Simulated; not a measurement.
# Li₃Sb (Fm-3m, No. 225, 4 atoms in the cell; start mp-2074)

Calculation: G0W0@PBEsol (plane waves, hard PAW, contour deformation, complete-basis limit).

Numerical settings: largest k mesh 6×6×6 (not extrapolated in the mesh).

Cell (relaxed with PBEsol):

Li$_{3}$Sb is modelled in the cubic space group Fm-3m (No. 225), Pearson symbol cF16. Lattice parameters: a = 6.491 Å, b = 6.491 Å, c = 6.491 Å, α = 90.00°, β = 90.00°, γ = 90.00°. Li1 on 4b has 6 Sb at 3.245 Å (octahedral). Li2 on 8c has 4 Sb at 2.811 Å (tetrahedral). Sb on 4a is surrounded by 8 Li at 2.811 Å and 6 Li at 3.245 Å. (Neighbours: up to the widest gap in distance over summed covalent radii, below 1.35, at either atom; cation-cation and far metal-metal contacts left out.)
(The calculation used a cell of 4 atoms; values per cell refer to that cell.)

```
Property    Value
--------  -------
band gap  1.42 eV
```

Note: the gap holds a correction of +0.11 eV to the complete basis.

Spin–orbit coupling is not included; with these elements it can move the gap by several tenths of an eV or more.

A start named mp-… is a Materials Project structure, which need not be a measured phase.
